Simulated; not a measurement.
Start of a relaxation of (CdSe)6/(CdTe)6 zinc blende (001) superlattice on CdSe (CdSe held in this type, which need not be the stable form):

```
CELL_PARAMETERS angstrom
      4.38166     0.00000     0.00000
      0.00000     4.38166     0.00000
      0.00000     0.00000    39.25477
ATOMIC_POSITIONS crystal
  Cd 0.00000 0.00000 0.00000
  Se 0.50000 0.00000 0.03945
  Cd 0.50000 0.50000 0.07891
  Se 0.00000 0.50000 0.11836
  Cd 0.00000 0.00000 0.15781
  Se 0.50000 0.00000 0.19726
  Cd 0.50000 0.50000 0.23672
  Se 0.00000 0.50000 0.27617
  Cd 0.00000 0.00000 0.31562
  Se 0.50000 0.00000 0.35507
  Cd 0.50000 0.50000 0.39453
  Se 0.00000 0.50000 0.43398
  Cd 0.00000 0.00000 0.47343
  Te 0.50000 0.00000 0.51731
  Cd 0.50000 0.50000 0.56119
  Te 0.00000 0.50000 0.60507
  Cd 0.00000 0.00000 0.64895
  Te 0.50000 0.00000 0.69284
  Cd 0.50000 0.50000 0.73672
  Te 0.00000 0.50000 0.78060
  Cd 0.00000 0.00000 0.82448
  Te 0.50000 0.00000 0.86836
  Cd 0.50000 0.50000 0.91224
  Te 0.00000 0.50000 0.95612
```

Level of theory: PBE (plane waves to 420 eV, PAW). Spin–orbit coupling is left out. Its k-point mesh 6×6×1, Fermi–Dirac width 0.01 eV.

Held fixed: cell quantities a, b, angles; free forces relaxed under 0.02 eV/Å.

Problem. What does it relax into, and how much energy is released?

Solution. The energy falls by 0.105 eV, and the end has space group P-4m2, which the start had and the run cannot lower.

```
CELL_PARAMETERS angstrom
      4.38166     0.00000     0.00000
      0.00000     4.38166     0.00000
      0.00000     0.00000    40.03286
ATOMIC_POSITIONS crystal
  Cd 0.00000 0.00000 0.00425
  Se 0.50000 0.00000 0.04321
  Cd 0.50000 0.50000 0.08214
  Se 0.00000 0.50000 0.12086
  Cd 0.00000 0.00000 0.15952
  Se 0.50000 0.00000 0.19813
  Cd 0.50000 0.50000 0.23672
  Se 0.00000 0.50000 0.27530
  Cd 0.00000 0.00000 0.31391
  Se 0.50000 0.00000 0.35257
  Cd 0.50000 0.50000 0.39129
  Se 0.00000 0.50000 0.43022
  Cd 0.00000 0.00000 0.46918
  Te 0.50000 0.00000 0.51376
  Cd 0.50000 0.50000 0.55825
  Te 0.00000 0.50000 0.60286
  Cd 0.00000 0.00000 0.64747
  Te 0.50000 0.00000 0.69209
  Cd 0.50000 0.50000 0.73672
  Te 0.00000 0.50000 0.78134
  Cd 0.00000 0.00000 0.82596
  Te 0.50000 0.00000 0.87057
  Cd 0.50000 0.50000 0.91518
  Te 0.00000 0.50000 0.95967
```
